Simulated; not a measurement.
**OH on the 1x1 (0001) surface of hcp Ru, one in a 2x2 cell, started at the site 'hollow Ru-Ru-Ru over Ru at depth 2.1 Å'**

Calculation: r2SCAN, at the PBE geometry (plane waves to 500 eV, PAW).

Slab: 18 atoms, 6.3 Å thick at the start under the adsorbate (thin: gaps and levels are the slab's own); k 6x6x1, smearing 0.1 eV, dipole-corrected; single point; no symmetry held, on the structure that PBE left; no spin, no spin-orbit, no U, no dispersion correction. At the end it is bonded to 3 Ru. In PBE this state lies 0.03 eV over the lowest of the starts that converged ('hollow Ru-Ru-Ru').

```json
{
 "adsorption energy against H2O(g) − ½ H2(g) at the same level": "-0.34 eV",
 "work_function_of_the_top_face": "3.27 eV",
 "change_of_the_work_function": "-1.73 eV",
 "change_of_the_step_from_the_bottom_to_the_top_vacuum_level_against_the_clean_slab": "-1.69 eV",
 "height of the binding atom over the mean of the host atoms within 0.3 Å of the top one": "1.563 Å",
 "nearest_host_atoms_of_the_binding_atom": "Ru at 2.19 Å, Ru at 2.19 Å, Ru at 2.20 Å",
 "cost": "about 4 core-minutes (a rough figure)"
}
```

A negative adsorption energy means that the adsorbate is more stable on the surface than in its reference.
